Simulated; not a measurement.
# Effect of uniaxial strain ε_xx = +2.00 % on SnSe2

The reference is SnSe₂ in the CdI2 type structure (space group P-3m1, No. 164; a = 3.8402 Å, c = 6.0066 Å; layered, stacked along the Cartesian z axis). Axes: x lies along a and z along c of the hexagonal cell.

Modification: uniaxial strain ε_xx = +2.00 %, all other strain components held at zero, atoms relaxed at fixed cell.

The values are results of PBE-D3(BJ) (PAW; 420 eV plane waves; scalar-relativistic without spin-orbit coupling), not measurements. Γ-centred 10×10×6 mesh, Fermi–Dirac width 0.05 eV.

The volume per atom goes up by 0.51 Å³, from 25.57 Å³ to 26.08 Å³ and the space group becomes C2/m (No. 12) (base: P-3m1 (No. 164)). The shortest interatomic distance shrinks by 0.0038 Å to 2.727 Å and the energy increases by 3.1 meV/atom. The pressure (mean of the normal stresses, compression positive) goes from zero to -9.4 kbar and the band gap falls by 0.10 eV (0.36 eV → 0.26 eV). The gap character comes out as indirect, Γ–C (21 % along) → k = (0, 0.400, 1/3) in the run's primitive reciprocal basis and the electron mass is 0.20 mₑ along x, 0.65 mₑ along y, 0.24 mₑ along z (off the special points). The largest internal atomic displacement comes out as 0.010 Å and the stress (xx, yy, zz, yz, xz, xy; compression positive) is (-1.91, -0.56, -0.35, 0.04, 0.00, 0.00) GPa.

Effective masses come from finite differences of ±0.01 Å⁻¹. No phonon test of stability was made. The zero or small gap of SnSe2 under uniaxial strain ε_xx = +2.00 % can change with the level of theory. Labels are those of the standard path for the cell's own space group.
